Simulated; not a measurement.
```xyz
8
Lattice="10.5200 0.0000 0.0000 0.0000 3.8233 0.0000 0.0000 0.0000 4.1439" Properties=species:S:1:pos:R:3 pbc="T T T"
Ge     6.4827     2.8674     2.4758
Ge     9.2973     0.9558     0.4038
Ge     4.0373     0.9558     1.6681
Ge     1.2227     2.8674     3.7401
Se     3.7550     2.8674     4.1119
Se     1.5050     0.9558     2.0400
Se     6.7650     0.9558     0.0320
Se     9.0149     2.8674     2.1039
```

No spin polarisation.

All numbers come from plane-wave PAW DFT at the PBEsol-D3(BJ) level (unnamed code 420 eV), no spin-orbit coupling. k-mesh 3×9×8 (Γ-centred); smearing 0.05 eV (Fermi–Dirac).

### Question
Predict the smallest direct gap, space group and band gap.

### Answer
The smallest direct gap is 0.61 eV. The space group is Pnma (No. 62). The band gap comes out as 0.11 eV.

Stability against distortions was not tested. The cell was made from SnSe by this change: Sn → Ge. The zero or small gap of GeSe can change with the level of theory.
